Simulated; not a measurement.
# How the bulk modulus of cubic perovskite RbCdF3 moves with the method

No measured value is used here.

```tsv
level (code)	value (GPa)	cell (Å³/atom)
LDA	75.2	16.21
PBEsol	62.3	17.16
HSE06	…	17.57
```

Question: Complete the blanks.

Answer: 
- HSE06, value (GPa): 59.8

LDA, PBEsol, HSE06: the relaxation could not lower the start's symmetry, so the cell can be a saddle point above a distorted one. Each level is taken at its own relaxed cell. Cutoffs and k meshes differ between the levels. The program's density-functional and Hartree–Fock values are scalar-relativistic unless marked +SOC, with PAW data made under PBE.
